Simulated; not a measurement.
Structure of amorphous Ta₃₆Si₁₆N₄₈ (periodic cell):

```yaml
crystal:
  lattice:
    - [10.76285, -0.28122, 0.29671]
    - [-0.28122, 10.22209, 0.10344]
    - [0.29671, 0.10344, 10.60490]
  atoms:
    - { symbol: Ta, position: [0.92319, 0.21292, 0.50810] }
    - { symbol: Ta, position: [0.64754, 0.81514, 0.08265] }
    - { symbol: Ta, position: [0.75512, 0.03908, 0.26886] }
    - { symbol: Ta, position: [0.18403, 0.50870, 0.01733] }
    - { symbol: Ta, position: [0.19561, 0.31475, 0.73513] }
    - { symbol: Ta, position: [0.32655, 0.96075, 0.85601] }
    - { symbol: Ta, position: [0.01648, 0.56400, 0.79413] }
    - { symbol: Ta, position: [0.46907, 0.15578, 0.34521] }
    - { symbol: Ta, position: [0.76736, 0.83710, 0.67188] }
    - { symbol: Ta, position: [0.38976, 0.71385, 0.10184] }
    - { symbol: Ta, position: [0.05490, 0.03595, 0.32494] }
    - { symbol: Ta, position: [0.67760, 0.39108, 0.34360] }
    - { symbol: Ta, position: [0.47570, 0.46454, 0.04515] }
    - { symbol: Ta, position: [0.89704, 0.80910, 0.22171] }
    - { symbol: Ta, position: [0.94486, 0.25080, 0.14654] }
    - { symbol: Ta, position: [0.39721, 0.54738, 0.33162] }
    - { symbol: Ta, position: [0.18480, 0.73247, 0.31632] }
    - { symbol: Ta, position: [0.42713, 0.35878, 0.52425] }
    - { symbol: Ta, position: [0.22555, 0.00808, 0.53427] }
    - { symbol: Ta, position: [0.93156, 0.27907, 0.84448] }
    - { symbol: Ta, position: [0.06818, 0.76885, 0.59450] }
    - { symbol: Ta, position: [0.02508, 0.48915, 0.26619] }
    - { symbol: Ta, position: [0.83343, 0.66216, 0.47227] }
    - { symbol: Ta, position: [0.81089, 0.47806, 0.06626] }
    - { symbol: Ta, position: [0.20106, 0.28312, 0.36899] }
    - { symbol: Ta, position: [0.28334, 0.01957, 0.15551] }
    - { symbol: Ta, position: [0.13465, 0.50184, 0.53429] }
    - { symbol: Ta, position: [0.66787, 0.57198, 0.82851] }
    - { symbol: Ta, position: [0.63572, 0.22113, 0.08921] }
    - { symbol: Ta, position: [0.43973, 0.72187, 0.82762] }
    - { symbol: Ta, position: [0.84115, 0.03348, 0.99513] }
    - { symbol: Ta, position: [0.00922, 0.01372, 0.71199] }
    - { symbol: Ta, position: [0.55453, 0.64585, 0.57690] }
    - { symbol: Ta, position: [0.39816, 0.21041, 0.97920] }
    - { symbol: Ta, position: [0.50046, 0.92016, 0.57779] }
    - { symbol: Ta, position: [0.60398, 0.97957, 0.87023] }
    - { symbol: Si, position: [0.45088, 0.82398, 0.34796] }
    - { symbol: Si, position: [0.18202, 0.24854, 0.12485] }
    - { symbol: Si, position: [0.68702, 0.85066, 0.43545] }
    - { symbol: Si, position: [0.89334, 0.91011, 0.46720] }
    - { symbol: Si, position: [0.66907, 0.21237, 0.54582] }
    - { symbol: Si, position: [0.68126, 0.64205, 0.28850] }
    - { symbol: Si, position: [0.34773, 0.53355, 0.68584] }
    - { symbol: Si, position: [0.32998, 0.73231, 0.52729] }
    - { symbol: Si, position: [0.88087, 0.77153, 0.90121] }
    - { symbol: Si, position: [0.10719, 0.80984, 0.04506] }
    - { symbol: Si, position: [0.43311, 0.16362, 0.68698] }
    - { symbol: Si, position: [0.21451, 0.74431, 0.77358] }
    - { symbol: Si, position: [0.62231, 0.30587, 0.80235] }
    - { symbol: Si, position: [0.78918, 0.09318, 0.72414] }
    - { symbol: Si, position: [0.08019, 0.10010, 0.97975] }
    - { symbol: Si, position: [0.84120, 0.44967, 0.63616] }
    - { symbol: N, position: [0.94982, 0.83425, 0.02879] }
    - { symbol: N, position: [0.34247, 0.86018, 0.24078] }
    - { symbol: N, position: [0.76601, 0.38571, 0.77814] }
    - { symbol: N, position: [0.96478, 0.58131, 0.59685] }
    - { symbol: N, position: [0.44978, 0.87316, 0.97275] }
    - { symbol: N, position: [0.48517, 0.02228, 0.73690] }
    - { symbol: N, position: [0.57298, 0.65660, 0.97681] }
    - { symbol: N, position: [0.39725, 0.11880, 0.53548] }
    - { symbol: N, position: [0.20537, 0.52370, 0.34425] }
    - { symbol: N, position: [0.98744, 0.35535, 0.66173] }
    - { symbol: N, position: [0.10444, 0.41712, 0.86793] }
    - { symbol: N, position: [0.99841, 0.46442, 0.08141] }
    - { symbol: N, position: [0.66044, 0.01375, 0.09155] }
    - { symbol: N, position: [0.32357, 0.18861, 0.80341] }
    - { symbol: N, position: [0.08924, 0.88117, 0.20608] }
    - { symbol: N, position: [0.75151, 0.86329, 0.91142] }
    - { symbol: N, position: [0.97921, 0.66194, 0.32326] }
    - { symbol: N, position: [0.35085, 0.58861, 0.95278] }
    - { symbol: N, position: [0.55803, 0.27726, 0.65854] }
    - { symbol: N, position: [0.23635, 0.33160, 0.54979] }
    - { symbol: N, position: [0.85091, 0.60299, 0.90178] }
    - { symbol: N, position: [0.29959, 0.35939, 0.04438] }
    - { symbol: N, position: [0.55227, 0.50161, 0.44499] }
    - { symbol: N, position: [0.18953, 0.68594, 0.12103] }
    - { symbol: N, position: [0.62675, 0.42088, 0.14109] }
    - { symbol: N, position: [0.25330, 0.09014, 0.33843] }
    - { symbol: N, position: [0.44509, 0.13049, 0.14970] }
    - { symbol: N, position: [0.58766, 0.80555, 0.72320] }
    - { symbol: N, position: [0.57825, 0.17925, 0.90710] }
    - { symbol: N, position: [0.56171, 0.95466, 0.37002] }
    - { symbol: N, position: [0.17718, 0.91190, 0.71765] }
    - { symbol: N, position: [0.39050, 0.33996, 0.32362] }
    - { symbol: N, position: [0.94226, 0.81299, 0.75082] }
    - { symbol: N, position: [0.84800, 0.40362, 0.24992] }
    - { symbol: N, position: [0.11322, 0.68754, 0.90633] }
    - { symbol: N, position: [0.08009, 0.11646, 0.53119] }
    - { symbol: N, position: [0.53324, 0.70896, 0.25127] }
    - { symbol: N, position: [0.03076, 0.36720, 0.42073] }
    - { symbol: N, position: [0.73676, 0.60766, 0.64486] }
    - { symbol: N, position: [0.90277, 0.15707, 0.31978] }
    - { symbol: N, position: [0.81001, 0.26537, 0.00241] }
    - { symbol: N, position: [0.13219, 0.87671, 0.43673] }
    - { symbol: N, position: [0.53842, 0.42734, 0.86677] }
    - { symbol: N, position: [0.64575, 0.20185, 0.28081] }
    - { symbol: N, position: [0.77577, 0.36155, 0.51033] }
    - { symbol: N, position: [0.76805, 0.67120, 0.14332] }
    - { symbol: N, position: [0.18029, 0.96313, 0.99035] }
    - { symbol: N, position: [0.08783, 0.15982, 0.82050] }
```

Level of theory: PBE, scalar-relativistic without spin-orbit coupling (plane waves to 420 eV, PAW). Neutral PBE cell, which sets geometry, pressure and energy: sampling: a 2×2×2 Γ-centred mesh; Fermi-Dirac width 0.1 eV; no spin polarisation. The usual formal charges leave 100 electrons over, so the level spacing at the Fermi energy parts defect or band states and needn't be the band gap.

It comes from a melt-quench run on a machine-learned potential (CHGNet), relaxed afterwards by DFT. N atoms were pushed apart during the dynamics, to hinder bonds among them. The hot cell started wider than the set density and was brought back towards it in steps. It is the lowest in DFT energy of 4 quenches. It is a model cell: composition and starting density were chosen by hand, and all elements were melted together. No dispersion term was used. The quench was far faster than any real one, so the model tends to hold more defects than a real film. One small periodic cell is one sample of the glass; other quenches scatter about these values. The volume was held where the preparation left it and the shape relaxed.

Problem. Give the pressure, the energy against reference phases and the spacing of the highest filled and lowest empty levels.

Solution. 
- Pressure on a 2×2×2 Γ-centred mesh = 7.09 GPa
- Largest force and stress component on that mesh (the relaxation ran on one k-point at (1/4, 1/4, 1/4)) = 0.26 eV/Å and 7.2 GPa
- Energy relative to epsilon TaN + beta Si3N4 + silicon (lowest mix at this level among the phases computed, not always the ambient ones) = 0.472 eV/atom
- Level spacing at the Fermi energy on a 2×2×2 Γ-centred mesh (PBE) = within the smearing (under twice its width)

Neighbours within Ta-Ta 3.12 Å, Ta-Si 2.78 Å, Ta-N 2.86 Å, Si-Si 2.60 Å, Si-N 2.16 Å, N-N 1.70 Å count as bonded. Two cations that share two anions don't count as bonded, nor two that share one unless they lie closer than Ta-Ta 3.04 Å, Ta-Si 2.71 Å, Si-Si 2.38 Å.
